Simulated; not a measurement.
Cost and result by functional for the adsorption energy of OH on the 1x1 (10-10) surface of wurtzite GaN (cut with top plane Ga + N), one in a 2x1 cell, started at the site 'hollow Ga', in the program (plane waves, PAW). Single points on the PBE structure, on one kind of machine; costs are rough ratios of the slab run's core time (references not counted) to the cheapest single point. r2SCAN's cost holds its higher cutoff (500 against 420 eV). Differences are taken against r2SCAN for comparison alone: no measured value is at hand, so the table doesn't rank accuracy. The points keep PBE's geometry, so the relaxation of a polaron and the settling of charge on one site are left out.

Model: 34-atom slab, 9.3 Å thick at the start under the adsorbate (thin: gaps and levels are the slab's own), 3x4x1 mesh, Fermi-Dirac 0.01 eV, dipole correction, 16 atoms held, the rest relaxed; no symmetry held; spin-polarised, ending with about 1.0 μB a cell; orders that need a larger cell were not tried, no spin-orbit, no U, no dispersion correction. At the end it is bonded to Ga. In PBE it is, or lies within 0.03 eV of, the lowest of the starts that converged. These notes are the PBE run's. r2SCAN: The program's check for a lower electronic state was not made. Adsorption energies are against H2O(g) − ½ H2(g). A negative adsorption energy means that the adsorbate is more stable on the surface than in its reference.

```csv
functional,relative cost,adsorption energy (eV),less r2SCAN (eV)
RPBE,1,0.47,0.37
r2SCAN,1,0.10,0.00
PBE (the relaxed run's value),–,0.44,0.34
```

The values span 0.37 eV, while the single points' costs differ by a factor of roughly 1. Differences are of unrounded values.

The program is a code for electronic structure.
